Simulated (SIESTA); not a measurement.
**Short convergence ladders for a (001) slab of MoSe2 (cut from a parent of space group no. 194; 6 atoms in the cell)**

```
CELL_PARAMETERS angstrom
      3.27355     0.00000     0.00000
     -1.63678     2.83498     0.00000
      0.00000     0.00000    23.75191
ATOMIC_POSITIONS crystal
  Mo 0.66667 0.33333 0.36459
  Mo 0.33333 0.66667 0.63541
  Se 0.66667 0.33333 0.70529
  Se 0.33333 0.66667 0.43446
  Se 0.33333 0.66667 0.29471
  Se 0.66667 0.33333 0.56554
```

Base method: GGA PBEsol, numerical atomic orbitals DZP, PseudoDojo PBEsol standard norm-conserving potentials (rewritten from UPF to PSML) (SIESTA).

Base settings: XC.functional = GGA; XC.authors = PBEsol; potentials = PseudoDojo PBEsol standard; PAO.BasisSize = DZP; PAO.EnergyShift = 0.005 Ry; MeshCutoff = 350 Ry; kgrid.MonkhorstPack = 4 4 1; OccupationFunction = FD; ElectronicTemperature = 0.05 eV; MaxSCFIterations = 150.

**The vacuum**

The mesh stays at the base's, so the ladder's end is converged at best in this setting alone.

Only quantities that move along the ladder and can be compared are tabulated; forces are left out, as grid noise moves with the cell.

```csv
vacuum between outermost atoms (Å),free energy less the last step's (meV/atom)
3.0,-26.52
4.0,-19.30
5.0,-3.06
6.0,0.13
7.0,0.16
8.0,-0.04
10.0,0.60
12.0,0.20
14.0,0.04
17.0,0.48
20.0,0.57
25.0,0.21
30.0,0.00
```

Smallest vacuum between outermost atoms (Å) that holds the free energy within 5 meV/atom of the last step, with all finer ones: 5.0; the step before is off by 19 meV/atom.

**The k-point mesh**

Only quantities that move along the ladder and can be compared are tabulated.

```csv
kgrid.MonkhorstPack,free energy less the last step's (meV/atom),largest difference of a force vector from the last step's (eV/Å)
2 2 1,306.46,0.655
3 3 1,-17.71,0.210
4 4 1,-21.09,0.020
5 5 1,-0.33,0.007
6 6 1,0.07,0.004
7 7 1,-0.05,0.001
8 8 1,0.10,0.000
10 10 1,-0.01,0.000
12 12 1,0.00,0.000
13 13 1,0.00,0.000
16 16 1,0.00,0.000
18 18 1,0.00,0.000
22 22 1,0.00,0.000
```

Coarsest kgrid.MonkhorstPack that holds the forces within 0.01 eV/Å of the last step, with all finer ones: 5 5 1; the step before is off by 0.020 eV/Å.

Coarsest kgrid.MonkhorstPack that holds the free energy within 0.5 meV/atom of the last step, with all finer ones: 5 5 1; the step before is off by 21 meV/atom.

**The cutoff of the real-space grid**

The mesh stays at the base's, so the ladder's end is converged at best in this setting alone.

Only quantities that move along the ladder and can be compared are tabulated.

```tsv
MeshCutoff	free energy less the last step's (meV/atom)	largest difference of a force vector from the last step's (eV/Å)
175 Ry (181 Ry used)	-46.26	0.016
210 Ry (229 Ry used)	-16.34	0.009
245 Ry (282 Ry used)	-13.81	0.002
298 Ry (306 Ry used)	-13.15	0.004
350 Ry (352 Ry used)	-8.82	0.005
420 Ry (441 Ry used)	-4.19	0.004
525 Ry (550 Ry used)	-1.66	0.004
700 Ry (722 Ry used)	0.00	0.000
```

State of the free energy at the end of the ladder: still drifting one way, by 4.2 meV/atom over the last two steps, so the last step is no safe reference.

Coarsest MeshCutoff that holds the forces within 0.01 eV/Å of the last step, with all finer ones: 210 Ry (229 Ry used); the step before is off by 0.016 eV/Å.

Two neighbours can agree and both be off: 245 Ry and 298 Ry differ by 0.66 meV/atom in the free energy, yet lie about 13 meV/atom from the last step.

On the base run: the starting cell has typed, rounded lattice constants, without a prior relaxation at this level. The slab is cut from that crystal, and its faces are unrelaxed. Its lattice was rescaled by up to half a per cent. Spin polarisation is off. Values carry the incompleteness of an atom-centred basis.
